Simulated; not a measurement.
A structure of PbTiO3/NaTaO3 cubic perovskite (001) superlattice Na3Pb5Ta4Ti4O24 on PbTiO3, with like interfaces (PbTiO3 and NaTaO3 held in this type, which need not be the stable form; untilted and non-polar, as the cell's symmetry holds it, where a distortion can lie lower) off equilibrium:

```xyz
40
Lattice="3.9665 0.0000 0.0000 0.0000 3.9665 0.0000 0.0000 0.0000 31.7917" Properties=species:S:1:pos:R:3 pbc="T T T"
Pb     0.0000     0.0000     0.0000
O      1.9833     1.9833     0.0000
Ti     1.9833     1.9833     1.9833
O      1.9833     0.0000     1.9833
O      0.0000     1.9833     1.9833
Pb     0.0000     0.0000     3.9665
O      1.9833     1.9833     3.9665
Ti     1.9833     1.9833     5.9498
O      1.9833     0.0000     5.9498
O      0.0000     1.9833     5.9498
Pb     0.0000     0.0000     7.9330
O      1.9833     1.9833     7.9330
Ti     1.9833     1.9833     9.9163
O      1.9833     0.0000     9.9163
O      0.0000     1.9833     9.9163
Pb     0.0000     0.0000    11.8996
O      1.9833     1.9833    11.8996
Ti     1.9833     1.9833    13.8828
O      1.9833     0.0000    13.8828
O      0.0000     1.9833    13.8828
Pb     0.0000     0.0000    15.8661
O      1.9833     1.9833    15.8661
Ta     1.9833     1.9833    17.8536
O      1.9833     0.0000    17.8536
O      0.0000     1.9833    17.8536
Na     0.0000     0.0000    19.8454
O      1.9833     1.9833    19.8454
Ta     1.9833     1.9833    21.8371
O      1.9833     0.0000    21.8371
O      0.0000     1.9833    21.8371
Na     0.0000     0.0000    23.8289
O      1.9833     1.9833    23.8289
Ta     1.9833     1.9833    25.8206
O      1.9833     0.0000    25.8206
O      0.0000     1.9833    25.8206
Na     0.0000     0.0000    27.8124
O      1.9833     1.9833    27.8124
Ta     1.9833     1.9833    29.8041
O      1.9833     0.0000    29.8041
O      0.0000     1.9833    29.8041
```

All values below come from PBE (plane waves to 420 eV, PAW). Spin–orbit coupling is left out; the runs are not spin-polarised. Its k-point mesh 9×9×1, Fermi–Dirac width 0.05 eV.

Q: What forces act on the atoms (eV/Å, in the order given), and what is the pressure?

A: 
| atom | Fx | Fy | Fz |
|---|---|---|---|
| Pb1 | 0.000 | 0.000 | 1.205 |
| O2 | 0.000 | 0.000 | -0.415 |
| Ti3 | 0.000 | 0.000 | 1.368 |
| O4 | 0.000 | 0.000 | -0.510 |
| O5 | 0.000 | 0.000 | -0.510 |
| Pb6 | 0.000 | 0.000 | 0.330 |
| O7 | 0.000 | 0.000 | -0.385 |
| Ti8 | 0.000 | 0.000 | 0.205 |
| O9 | 0.000 | 0.000 | -0.095 |
| O10 | 0.000 | 0.000 | -0.095 |
| Pb11 | 0.000 | 0.000 | 0.000 |
| O12 | 0.000 | 0.000 | 0.000 |
| Ti13 | 0.000 | 0.000 | -0.205 |
| O14 | 0.000 | 0.000 | 0.095 |
| O15 | 0.000 | 0.000 | 0.095 |
| Pb16 | 0.000 | 0.000 | -0.330 |
| O17 | 0.000 | 0.000 | 0.385 |
| Ti18 | 0.000 | 0.000 | -1.368 |
| O19 | 0.000 | 0.000 | 0.510 |
| O20 | 0.000 | 0.000 | 0.510 |
| Pb21 | 0.000 | 0.000 | -1.205 |
| O22 | 0.000 | 0.000 | 0.415 |
| Ta23 | 0.000 | 0.000 | 1.430 |
| O24 | 0.000 | 0.000 | -0.087 |
| O25 | 0.000 | 0.000 | -0.087 |
| Na26 | 0.000 | 0.000 | 0.249 |
| O27 | 0.000 | 0.000 | -0.636 |
| Ta28 | 0.000 | 0.000 | 0.509 |
| O29 | 0.000 | 0.000 | -0.102 |
| O30 | 0.000 | 0.000 | -0.102 |
| Na31 | 0.000 | 0.000 | 0.000 |
| O32 | 0.000 | 0.000 | 0.000 |
| Ta33 | 0.000 | 0.000 | -0.509 |
| O34 | 0.000 | 0.000 | 0.102 |
| O35 | 0.000 | 0.000 | 0.102 |
| Na36 | 0.000 | 0.000 | -0.249 |
| O37 | 0.000 | 0.000 | 0.636 |
| Ta38 | 0.000 | 0.000 | -1.430 |
| O39 | 0.000 | 0.000 | 0.087 |
| O40 | 0.000 | 0.000 | 0.087 |

Pressure: 2.59 GPa.
